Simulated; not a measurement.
The reference is YN in the rock salt structure (space group Fm-3m, No. 225; a = 4.9060 Å). Axes: x, y, z lie along the cube axes.

Computed with PBE, no spin-orbit coupling, earlier PAW set.

Strains are applied to the cell and any free atomic positions relax; under biaxial strain the out-of-plane vector relaxes too; under stress the whole cell relaxes.

One change was made to it. Results:

The volume per atom rises by 0.55 Å³ to 15.31 Å³; the energy goes up by 18 meV/atom; the band gap falls by 0.06 eV (0.21 eV → 0.15 eV).

**Question.** Which change produced these results?
A. biaxial strain +2.71 %, plane normal [001], relaxed out of plane
B. uniaxial stress, 5 GPa compression along x
C. isotropic strain −1.87 %
D. biaxial strain +2.37 %, plane normal [110], relaxed out of plane

**Answer.** D, biaxial strain +2.37 %, plane normal [110], relaxed out of plane. For comparison, the band gap in the other runs: isotropic strain −1.87 % gives 0.11 eV; biaxial strain +2.71 %, plane normal [001], relaxed out of plane gives 0.09 eV; uniaxial stress, 5 GPa compression along x gives 0.10 eV.

A biaxial case was relaxed in a doubled cell and then solved in the primitive one. Stability under load was not tested beyond the relaxation. The zero or small gap of YN can change with the level of theory.
